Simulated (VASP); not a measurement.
## MgO: band gap against strain

MgO (rock salt, Fm-3m, 9.227 Å³/atom and stress up to 0.22 GPa in the relaxed cell, cube axes along x, y and z) under an equal strain ε along x and y, with z held. r2SCAN in VASP (plane waves, PAW), 600 eV, 12×12×12 Γ-centred mesh, Gaussian smearing 0.05 eV; ions are relaxed, or left where forces stay under 0.02 eV/Å, within the symmetry of each cell. Gaps are the smallest on the run's k-mesh, which can miss an edge that lies off it, without spin-orbit coupling; in all rows the valence edge lies at Γ and the conduction edge at Γ.

Here s stands for strain and Eg for gap.

```
strain (%)  gap (eV)
----------  --------
-3.00              ?
-1.50          6.027
-1.00          5.927
-0.50          5.829
0.00           5.732
```

The 4 complete rows are fitted with a straight line, Eg against s. Means: s -0.75000, Eg 5.8788. About the means, the sum of products is -0.24575 and the sum of squares of s is 1.2500; the slope is their ratio. Least squares gives Eg = 5.7313 - 0.19660·s. Residuals (row less fit): 0.0008, -0.0009, -0.0006, 0.0007; standard error 0.0011 (degrees of freedom: 2). Over these rows the gap moves by -19.66 ± 0.10 eV per unit strain.

Question: What does the fit predict for Eg at s = -3.00, and how far is the calculated value from it?

Answer: Eg = 5.7313 - 0.19660 × (-3.0) = 6.3211 eV. The calculation gives 6.337 eV, 0.0159 eV above the prediction (2.6 % of the range of Eg in the table). The row lies outside the fitted rows, so this is an extrapolation. From the scatter of the fitted rows alone, a prediction at this place has a standard error of 0.0025 eV, so the miss is 6.4 times that.

A polynomial of degree 2 through the 6 other runs of the series gives 6.337 there, so most of the miss is curvature that the fit leaves out. Rows are the converged runs of the series near zero and its far end; series whose fitted rows scatter by over a few per cent of the range, as at a crossing or softening among them, aren't shown in this form, nor equations of state whose B0' disagrees with the runs' pressures. Most that stay on the fit to the last digits aren't either.
